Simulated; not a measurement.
A stack in vacuum: Hf-slab (1×1, four atomic layers) on MoSe2 (1×1), started at parallel, shifted by (2/3,1/3) (MoSe2 trigonal-prismatic (1H); facing atoms over hollows or bridges; layers strained to one cell); the local minimum reached from a spacing of 2.9 Å, and another start can end elsewhere.

Levels used, each named beside its values: PBE+D3(BJ) (plane waves to 420 eV, PAW); PBE (plane waves to 420 eV, PAW); r2SCAN (plane waves to 500 eV, PAW). Geometries and values that name no level are of the first. Scalar-relativistic, without spin–orbit coupling; the runs are not spin-polarised. Its k-point mesh 15×15×1, Fermi–Dirac width 0.05 eV. A dipole correction is on.

Task: Predict its spacing, binding and band alignment.

Result: The gap between facing atomic planes is 2.16 Å and the step of the vacuum level across the stack (top less bottom) is -0.16 eV. The in-plane strain of Hf-slab against the same thin slab relaxed alone is +4.2 %. The interaction energy of the frozen layers is -127.9 meV/Å², the interaction energy without the D3 term at this geometry is -67.4 meV/Å² and the interaction energy at r2SCAN, without a dispersion term, at this geometry comes out as -91.0 meV/Å². The spacing and interaction energy when relaxed at plain PBE come out as 2.2 Å and -71.6 meV/Å². The work functions of the lower and upper faces comes out as 4.41 and 4.25 eV and the estimate of the barrier from a rigid shift of the sheet's edges is withheld, since binding this strong or this close can mix the sheet's bands with the metal's. The work function of the free Hf-slab face is 4.29 eV and the electron barrier by the Schottky–Mott rule, from the layers frozen as in the stack is 0.39 eV.
